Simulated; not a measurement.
Defect calculation: Ge on the Sn site in rutile SnO2

These are PBE, PAW (plane waves to 420 eV) values and carry that method's errors. Cell: 72 sites, 2×2×3; final energies on a 2×2×2 shifted mesh. Site at the start: the Sn site. Finite-size correction: monopole term and site-potential alignment. Dielectric constants: PBE linear response of the host. Host gap at this level: 0.68 eV. These values are not converged in cell size to better than tenths of an eV. PBE underestimates the host's gap, which shifts levels and can delocalise carriers. Spin–orbit coupling is left out. Each state is the lowest found from its start.

```json
[
 {"charge": "+1*", "moment (μB)": "1.0", "largest move off a lattice site (Å)": "0.13", "image correction with alignment (eV)": "–"},
 {"charge": "0", "moment (μB)": "not spin-polarised", "largest move off a lattice site (Å)": "0.13", "image correction with alignment (eV)": "0.00"},
 {"charge": "−1*", "moment (μB)": "quenched", "largest move off a lattice site (Å)": "0.13", "image correction with alignment (eV)": "–"}
]
```

* At this level the carrier isn't localised at the defect: at charge +1 holes occupy the valence band; at charge −1 electrons occupy the conduction band. Such a state is shallow or no state of the defect, and this cell gives it no level.

Starting moments that weren't kept: charge −1 began with 1 μB and ended with 0.0.

Flagged in the runs: a host whose relaxation on this sampling wasn't shown to rest.

All states together cost around 100 core-minutes (rough).
